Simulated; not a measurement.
This concerns the formation energy of SiC2 (P4₂/mmc) from the elements. Reaction: 2 C (graphite) + Si (diamond) → SiC2 (P4₂/mmc). Negative: the products are lower in energy. The value is per atom of the solid.

SiC2 (P4₂/mmc), 6 atoms in the cell; this is a structure built by hand that this text hasn't matched to a measured one, k-point mesh 10×10×6 on the run's own vectors.
```xyz
6
Lattice="3.1525 0.0000 0.0000 0.0000 3.1525 0.0000 0.0000 0.0000 6.8694" Properties=species:S:1:pos:R:3 pbc="T T T"
Si     0.0000     0.0000     1.7174
Si     0.0000     0.0000     5.1521
C      0.0000     1.5763     0.6810
C      1.5763     0.0000     4.1157
C      0.0000     1.5763     6.1884
C      1.5763     0.0000     2.7537
```

C (graphite, P6₃/mmc), 4 atoms in the cell, k-point mesh 18×18×6 on the run's own vectors. Conventional cell: a = b = 2.4650 Å, c = 6.7419 Å, α = β = 90.00°, γ = 120.00°.

Si (diamond, Fd-3m), 2 atoms in the cell, k-point mesh 10×10×10 on the run's own vectors. Conventional cell: a = b = c = 5.421 Å, α = β = γ = 90.00°.

Computed with an electronic-structure code (plane waves, PAW), the program's default PAW set, cutoff 420 eV, 500 eV for r2SCAN. The structures are at rest with PBE+D3(BJ); other levels are single points on them. Neutral cells; Fermi-Dirac smearing of at most 0.05 eV in the solids, energies taken to zero width. The lattices are those relaxed with PBE+D3(BJ), so at other levels the solids can be strained, which adds to the spread. A dispersion term (D3(BJ), or D4 for r2SCAN) was computed beside these levels and is taken off wherever the name lacks it. No zero-point or thermal terms. The structures are the rest points that the relaxations reached, not proven lowest.

**Question.** What is the computed value (PBE)?

**Answer.** 0.42 eV/atom, for 2 C (graphite) + Si (diamond) → SiC2 (P4₂/mmc).

**Question.** What do the other levels give, and how wide is the spread?

**Answer.** 
```json
[
 {"Method": "r2SCAN", "value (eV/atom)": "0.39", "less PBE": "-0.03"},
 {"Method": "r2SCAN+D4", "value (eV/atom)": "0.38", "less PBE": "-0.04"}
]
```

The levels shown span 0.04 eV/atom, from r2SCAN+D4 (0.38) to PBE (0.42).

The program is a code for electronic structure.
